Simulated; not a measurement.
Worked example: self-consistent single point of the (001) slab of Hf (cut from a parent of space group no. 194; 4 atoms in the cell) in the unnamed code.

Level of theory: PBE with spin-orbit coupling, PAW files (plane waves; the unnamed code).

```
CELL_PARAMETERS angstrom
      3.24250     0.00000     0.00000
     -1.62125     2.80809     0.00000
      0.00000     0.00000    19.56760
ATOMIC_POSITIONS crystal
  Hf 0.33333 0.66667 0.30663
  Hf 0.66667 0.33333 0.43554
  Hf 0.33333 0.66667 0.56446
  Hf 0.66667 0.33333 0.69337
```

Reference input (self-consistent single point, DFT, PBE, plane waves, PAW files): kpoints.mp_grid.grid = 9 9 1; hamiltonian.xc = pbe; hamiltonian.pseudopotentials = {kind: paw} (the program's default PAW files); scf.occupations.method = gaussian; scf.occupations.width = 0.05 eV. This run's input differs from it in these lines:

Unnamed-code input:
```diff
@@ -17,3 +17,6 @@
     paw: { folder: ./paw }
-    kind: paw
+    kind: paw_fr
+magnetization:
+  noncollinear: true
+  spin_orbit: true
 scf:
```

The program printed (abridged):

```
SCF iter   1: F=—  HF=-62963.582109 eV  |F-HF|=—  |Δ(HF+E_count)|=         —  Δρ=3.62e-2  dr2=3.89e1  dr2_m=0.00e0 (ungated)  ethr=3.10e-3  |M|=0.00e0 ∫|m|=0.00e0 μB  |m|>n=0.0e0 m-floor=0.0e0 τ_xc=0.0e0  β_m=1.00  ⟨swp⟩=7.6  Hψ=3578  notcnv=0  defer=6
all-band conjugate gradients solve this SCF's bands
preconditioner: auto → LDOS
spin=Noncollinear: LDOS preconditioning applied to the charge; magnetization (m_x, m_y, m_z) channels mix plain (no charge-response kernel on spin).
   [... lines left out ...]
SCF iter  11: F=—  HF=-62961.286443 eV  |F-HF|=—  |Δ(HF+E_count)|=   5.74e-8  Δρ=5.54e-6  dr2=3.47e-7  dr2_m=0.00e0 (ungated)  ethr=3.00e-9  |M|=0.00e0 ∫|m|=0.00e0 μB  |m|>n=0.0e0 m-floor=0.0e0 τ_xc=0.0e0  β_m=0.65  ⟨swp⟩=1.4  Hψ=742  notcnv=0  defer=174
SCF iter  12: F=-62961.286443 eV  HF=-62961.286443 eV  |F-HF|=8.29e-9  |Δ(HF+E_count)|=   1.38e-8  Δρ=1.36e-6  dr2=7.36e-9  dr2_m=0.00e0 (ungated)  ethr=9.62e-11  |M|=0.00e0 ∫|m|=0.00e0 μB  |m|>n=0.0e0 m-floor=0.0e0 τ_xc=0.0e0  ⟨swp⟩=18.8  Hψ=5567  notcnv=0
SCF 1 converged in 12 iterations: F = -62961.286443 eV  dr2 = 7.36e-9
Magnetization: |M| = 0.0000 μB,  M = (+0.0000, +0.0000, +0.0000) μB
Absolute magnetization: 0.0000 μB (∫|m|)
  site 0: m = (+0.0000, +0.0000, +0.0000) μB, |m| = 0.0000 μB  (R = 1.30 Å)
  site 1: m = (+0.0000, +0.0000, +0.0000) μB, |m| = 0.0000 μB  (R = 1.30 Å)
  site 2: m = (+0.0000, +0.0000, +0.0000) μB, |m| = 0.0000 μB  (R = 1.30 Å)
  site 3: m = (+0.0000, +0.0000, +0.0000) μB, |m| = 0.0000 μB  (R = 1.30 Å)
Free energy (F): -62961.286443 eV
Internal energy: -62961.280213 eV  (E = F + TS)
E sigma→0 (E₀):  -62961.283328 eV
Entropy (-TS):   -0.006229 eV (-1.557 meV/atom)
Fermi energy:    7.112561 eV
--- Forces (eV/Å), atoms counted from 1 ---
  atom   1  Hf     0.00000000    -0.00000000     0.71302607
  atom   2  Hf     0.00000000     0.00000000    -0.88533938
   [... lines left out ...]
  atom   4  Hf    -0.00000000     0.00000000    -0.71302607
--- Stress (GPa, compression-positive) ---
       -3.411670      -0.000000      -0.000000
       -0.000000      -3.411670      -0.000000
       -0.000000      -0.000000      -2.843868
  P = ⅓ Tr σ = -3.2224 GPa (-32.224 kbar)
  The stress holds the Pulay correction. Without it, at fixed plane waves, as pw.x and ABINIT print it: P = -3.2540 GPa
```

The run converged in 12 iterations. Against the reference run the largest force goes from 0.900 to 0.885 eV/Å.

The starting cell comes from a database of computed structures (which also holds hypothetical and non-ambient phases and stackings), without a prior relaxation at this level. The slab is cut from that crystal, and its faces are unrelaxed. Its lattice was rescaled in the plane by a random factor within 2.5 % of one.
